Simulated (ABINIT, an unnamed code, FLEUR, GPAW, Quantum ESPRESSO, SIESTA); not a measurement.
# One structure in several programs: KF (Fm-3m, 2 atoms in the cell)

Self-consistent single point.

```
KF
1.0
    0.00000     2.67500     2.67500
    2.67500     0.00000     2.67500
    2.67500     2.67500     0.00000
K F
1 1
Direct
  0.00000   0.00000   0.00000
  0.50000   0.50000   0.50000
```

Shared settings, as the unnamed code writes them: kpoints.mp_grid.grid = 2 2 2; scf.occupations.method = fermi_dirac; scf.occupations.width = 0.01 eV. Potentials and cutoffs stand in the table.

```tsv
code	model	pressure (GPa)	gap on the mesh (eV)	cutoff
unnamed code	PBE, default PAW files	1.04	6.140	default
ABINIT	PBE, PAW (JTH v2.0 PBE PAW)	1.33	6.130	24 Ha
Quantum ESPRESSO	PBE, SSSP 1.1.2 efficiency (PBE) pseudopotentials	1.18	6.134	50 Ry
GPAW	PBE, GPAW PAW datasets PBE (gpaw-data 1.0.1)	–	6.139	900 eV
FLEUR	PBE, all-electron FLAPW (FLEUR), scalar-relativistic valence	–	6.298	Kmax 3.8 1/bohr
SIESTA	GGA PBE, numerical atomic orbitals DZP, PseudoDojo PBE standard norm-conserving potentials (rewritten from UPF to PSML)	1.70	5.451	grid 350 Ry
```

A dash marks a value that a program does not give, or that is left out as unsure.

Gaps are read on the mesh.

The spread over the programs that give each value: pressure within 0.66 GPa; gap on the mesh within 0.847 eV.

SIESTA uses small atom-centred bases, whose incompleteness enters pressures, forces and empty levels differently from a plane-wave cutoff. FLEUR treats all electrons, but the usual bases taken here (sphere radii, linearisation, local orbitals, empty states) were not tested for convergence, so the values are no reference for the others. The unnamed code's pressure is given at a fixed set of plane waves, as the other plane-wave codes print theirs; with its correction for the finite basis it is 1.35 GPa (the shift of 0.31 GPa shows how far the cutoff is from converged). The pressure of GPAW is left out: its cutoff lies under the one at which its stress was checked. In the gap, FLEUR (by 0.162) and SIESTA (by 0.685) lie more than 0.12 eV from the median of the plane-wave programs.

On the base mesh (9 9 9) the same programs gave: the unnamed code pressure 0.95 GPa, gap on the mesh 6.163 eV; Quantum ESPRESSO pressure 1.08 GPa, gap on the mesh 6.157 eV; ABINIT pressure 1.23 GPa, gap on the mesh 6.153 eV; GPAW gap on the mesh 6.163 eV; FLEUR gap on the mesh 6.319 eV; SIESTA pressure -1.36 GPa, gap on the mesh 5.486 eV. SIESTA's pressure thus changes sign between the two meshes, while those of the plane-wave programs barely move. Its pressure is not numerically settled in these runs, and its closeness to the others on the 2 2 2 mesh is no sign of agreement.

The starting cell has typed, rounded lattice constants, without a prior relaxation at this level.

Left out of this page: CP2K (on another mesh); Elk (not drawn, or without a comparable value).

Keys are those of the unnamed code.
